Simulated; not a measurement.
The parent structure is a 12-atom supercell of RuO2 in the rutile structure (space group P4_2/mnm, No. 136) at its relaxed geometry.

```yaml
crystal:
  lattice:
    - [4.47993, 0.00000, -3.10691]
    - [0.00000, 4.47993, -3.10691]
    - [0.00000, 4.47993, 3.10691]
  atoms:
    - { symbol: Ru, position: [0.50000, 0.75000, 0.75000] }
    - { symbol: Ru, position: [0.50000, 0.25000, 0.25000] }
    - { symbol: Ru, position: [0.00000, 0.00000, 0.00000] }
    - { symbol: Ru, position: [0.00000, 0.50000, 0.50000] }
    - { symbol: O, position: [0.80532, 0.75000, 0.05532] }
    - { symbol: O, position: [0.80532, 0.25000, 0.55532] }
    - { symbol: O, position: [0.30532, 0.19468, 0.50000] }
    - { symbol: O, position: [0.30532, 0.69468, 0.00000] }
    - { symbol: O, position: [0.69468, 0.80532, 0.50000] }
    - { symbol: O, position: [0.69468, 0.30532, 0.00000] }
    - { symbol: O, position: [0.19468, 0.75000, 0.44468] }
    - { symbol: O, position: [0.19468, 0.25000, 0.94468] }
```

Calculations: plane-wave PAW DFT at the r2SCAN level (unnamed code 500 eV), no spin-orbit coupling.

One neutral defect a cell, atoms relaxed at fixed cell.

One change was made to it. Results:

The largest displacement of a host atom from its site in the perfect cell is 0.40 Å; the pressure goes from zero to 22.8 GPa.

What was done to the base?
A. Li interstitial (started 1.70 Å from the nearest host atom)
B. Ga on a Ru site
C. Ru on a O site (antisite)

C, Ru on a O site (antisite). For comparison, the largest displacement of a host atom from its site in the perfect cell in the other runs: Ga on a Ru site gives 0.02 Å; Li interstitial (started 1.70 Å from the nearest host atom) gives 0.08 Å.

In so small a cell the defect repeats every few ångströms: this is an ordered compound, not a dilute defect. Starting moments died away, wholly or in part, for the base; another magnetic solution may exist. No Hubbard U is applied, and correlation can decide whether such a compound is a metal. The final runs are not spin-polarised.
